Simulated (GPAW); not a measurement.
Troubleshooting GPAW: a failed run on MoSe2 (P6_3/mmc, 6 atoms in the cell). The aim is a self-consistent single point with DFT PBE, plane waves, GPAW PAW datasets PBE (gpaw-data 1.0.1).

Cell that was meant: a = 3.2582 Å, b = 3.2582 Å, c = 13.6134 Å, α = 90.00°, β = 90.00°, γ = 120.00°.

Part of the input:

```python
from ase.units import GPa
from gpaw import GPAW, PW

atoms = Atoms(['Mo', 'Mo', 'Se', 'Se', 'Se', 'Se', 'Se'],
              cell=[[3.258189, 0.000000, 0.000000],
                    [-1.629094, 2.821674, 0.000000],
                    [0.000000, 0.000000, 13.613364]],
[...]
                         [-0.000001, 1.881117, 5.022651],
                         [1.629096, 0.940557, 8.590713],
                         [1.629096, 0.940557, 11.829333],
                         [-0.000001, 1.881117, 1.784031],
                         [-0.002074, 1.838690, 1.757662]],
              pbc=True)

calc = GPAW(mode=PW(600),
```

Output, abridged:

```
     iter     time        total  log10-change:
                         energy   eigst   dens
iter:   1 --:--:--   634.666124   +2.84
iter:   2 --:--:--   640.171529   +2.03  -0.85
iter:   3 --:--:--   612.017658   +1.36  -0.77
Traceback (most recent call last):
   [... frames left out ...]
numpy.linalg.LinAlgError: The leading minor of order 66 of B is not positive definite. The factorization of B could not be completed and no eigenvalues or eigenvectors were computed.

The above exception was the direct cause of the following exception:

Traceback (most recent call last):
   [... frames left out ...]
ValueError: Too few plane waves or grid points
```

Q: Read the log: what does the program object to, and what is the fix?

A: The fault is one atom entered twice; here the program stops on it instead of giving results. To fix it, remove the duplicate atom. The program stopped with an error at about iteration 3.

An input that runs soundly differs in these lines (not the only fix; some lines may just follow from the change or write a value another way):
```diff
-atoms = Atoms(['Mo', 'Mo', 'Se', 'Se', 'Se', 'Se', 'Se'],
+atoms = Atoms(['Mo', 'Mo', 'Se', 'Se', 'Se', 'Se'],
-                         [-0.000001, 1.881117, 1.784031],
-                         [-0.002074, 1.838690, 1.757662]],
+                         [-0.000001, 1.881117, 1.784031]],
```

With that input, the run converged in 131 iterations: free energy E − TS (from the program's reference atoms) -40.3305 eV; pressure 9.24 GPa; largest force (vector length) 1.224 eV/Å (DFT PBE, plane waves, GPAW PAW datasets PBE (gpaw-data 1.0.1)).

On the sound input: the starting cell comes from a database of computed structures (which also holds hypothetical and non-ambient phases and stackings), without a prior relaxation at this level. Its lattice was rescaled by a random factor within 2.5 % of one. Spin polarisation is off. With a pressure of about 9 GPa the cell is away from its equilibrium volume at this level. Forces in this geometry exceed 1 eV/Å.
